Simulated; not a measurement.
**What pressure 2.1 GPa does to TiS2**

The reference is TiS2 in the CdI2 type structure (space group P-3m1, No. 164; a = 3.298 Å, c = 5.340 Å; layered, stacked along the Cartesian z axis).

Now apply this change: cell and atoms relaxed at a pressure of 2.1 GPa.

All numbers come from PBEsol-D3(BJ), PAW, 420 eV (no SOC). k-mesh 16×16×9 (Γ-centred); smearing 0.05 eV (Fermi–Dirac).

- Volume per atom = 16.22 Å³ (base 16.77 Å³)
- Density = 3.82 g/cm³ (base 3.70 g/cm³)
- Lattice parameter a = 3.269 Å (base 3.298 Å)
- c/a ratio = 1.608 (base 1.619)
- Shortest interatomic distance = 2.374 Å (base 2.384 Å)
- Enthalpy H = E + PV relative to the base's energy = +0.22 eV/atom
- Band gap = zero (base zero)

Cost of the whole job for the changed cell (relaxation, final SCF and bands): around 50 core-seconds (rough).

Load acts through the strain it causes; cell and atoms are relaxed under it. Stability against distortions was not tested. The final runs are not spin-polarised. A zero or small gap of TiS2 can be the functional's error rather than a property of the material.
